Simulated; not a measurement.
## A computed series for SrO: response to strain

The reference is SrO in the rock salt structure (space group Fm-3m, No. 225; a = 5.195 Å). Axes: x, y, z lie along the cube axes.

Strains are applied to the cell and any free atomic positions relax; under biaxial strain the out-of-plane vector relaxes too.

All numbers come from DFT with PBE, PAW potentials and a 420 eV plane-wave cutoff, no spin-orbit coupling.

Notes on the quantities. pressure: mean of the normal stresses, compression positive.

```tsv
case	band gap	pressure	gap character	out-of-plane strain
base	3.33 eV	0.00 GPa	–	–
biaxial strain −3.00 %, plane normal [001], relaxed out of plane	3.21 eV	4.42 GPa	indirect, Γ → X	+1.91 %
biaxial strain −2.00 %, plane normal [001], relaxed out of plane	3.25 eV	2.75 GPa	indirect, Γ → X	+1.24 %
biaxial strain −1.50 %, plane normal [001], relaxed out of plane	3.27 eV	1.99 GPa	indirect, Γ → X	+0.92 %
biaxial strain −1.00 %, plane normal [001], relaxed out of plane	3.29 eV	1.29 GPa	indirect, Γ → X	+0.60 %
biaxial strain +0.50 %, plane normal [001], relaxed out of plane	3.29 eV	-0.58 GPa	indirect, Γ → M	-0.28 %
biaxial strain +1.00 %, plane normal [001], relaxed out of plane	3.26 eV	-1.12 GPa	indirect, Γ → M	-0.56 %
biaxial strain +1.50 %, plane normal [001], relaxed out of plane	3.23 eV	-1.62 GPa	indirect, Γ → M	-0.84 %
biaxial strain +2.00 %, plane normal [001], relaxed out of plane	___	___	indirect, Γ → M	___
biaxial strain +3.00 %, plane normal [001], relaxed out of plane	3.14 eV	-2.93 GPa	indirect, Γ → M	-1.62 %
```

### Question
Fill in the withheld entries from the trend.

### Answer

- biaxial strain +2.00 %, plane normal [001], relaxed out of plane, band gap: 3.20 eV
- biaxial strain +2.00 %, plane normal [001], relaxed out of plane, pressure: -2.09 GPa
- biaxial strain +2.00 %, plane normal [001], relaxed out of plane, out-of-plane strain: -1.10 %

Whether these cells are dynamically stable was not tested. Labels are those of the standard path for the cell's own space group.
